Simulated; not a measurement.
Consider ZnS in the zinc blende structure (space group F-43m, No. 216).

```
CELL_PARAMETERS angstrom
      0.00000     2.67832     2.67832
      2.67832     0.00000     2.67832
      2.67832     2.67832     0.00000
ATOMIC_POSITIONS crystal
  Zn 0.00000 0.00000 0.00000
  S  0.25000 0.25000 0.25000
```

Cartesian axes are those of the cell as printed.

Computed with Kohn–Sham DFT with the PBEsol functional, run with PAW and 420 eV plane waves, without spin-orbit coupling.

Modification: a pure shear with ε_xy = ε_yx = 0.0171; the atoms relax in the strained cell.

Question: Predict the stress tensor and what it implies for the stiffness.

Answer: Stress of the strained cell less that of the base (GPa, compression positive):
```
   0.01   -1.66    0.00
  -1.66    0.01    0.00
   0.00    0.00   -0.01
```

Then −Δσ/γ with γ = 2ε = 0.0342 gives secant stiffness values (nonlinear terms included at this strain): C66 ≈ 49 GPa.

No phonon test of stability was made.
